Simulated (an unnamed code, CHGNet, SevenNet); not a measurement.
Lattice constant a of SrO2 (I4/mmm, No. 139; cell taken from a computed entry) at several levels of theory

No measured value is used here.

```csv
level (code),value (Å)
CHGNet 0.3.0,3.576
SevenNet-0,3.580
SevenNet-l3i5,3.579
LDA (unnamed code),3.475
PBE (unnamed code),3.564
PBEsol (unnamed code),3.514
PBE-D3(BJ) (unnamed code),3.540
PBE-D4 (unnamed code),3.544
r²SCAN (unnamed code),3.538
r²SCAN-D4 (unnamed code),3.530
r²SCAN+rVV10 (unnamed code),3.524
HSE06 (unnamed code),3.538
```

CHGNet 0.3.0, SevenNet-0, SevenNet-l3i5, LDA, PBE, PBEsol, PBE-D3(BJ), PBE-D4, r²SCAN, r²SCAN-D4, r²SCAN+rVV10, HSE06: the relaxation could not lower the start's symmetry, so the cell can be a saddle point above a distorted one. K meshes differ between the levels. The unnamed code's density-functional and Hartree–Fock values are scalar-relativistic unless marked +SOC, with PAW data made under PBE.

Machine-learned potentials (CHGNet 0.3.0, SevenNet-0, SevenNet-l3i5) are trained on DFT data: a solid inside that data is no test of them.

The unnamed code is a quantum-chemistry and plane-wave program.
